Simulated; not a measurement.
Results of LDA (PAW) for zinc-blende ZnO (metastable phase).

Run with plane-wave cutoff 520 eV, 12×12×12 k mesh, Fermi–Dirac smearing 0.01 eV, scalar-relativistic PAW data made under PBE.

Results at a series of volumes:

```
V (Å³/atom)  E − E_lowest (meV/atom)
-----------  -----------------------
10.634                         23.29
10.860                         10.02
11.086                          2.45
11.313                          0.00
11.539                          2.13
11.765                          8.37
11.991                         18.29
```

**Question.** Estimate the bulk modulus and its pressure derivative from these points.

**Answer.** V0 = 11.316 Å³/atom, B0 = 162 GPa, B′ = 4.4 (fit to the energies at full precision).

Note: the relaxation could not lower the start's symmetry, so the cell can be a saddle point above a distorted one.

Computed values are for the static lattice.
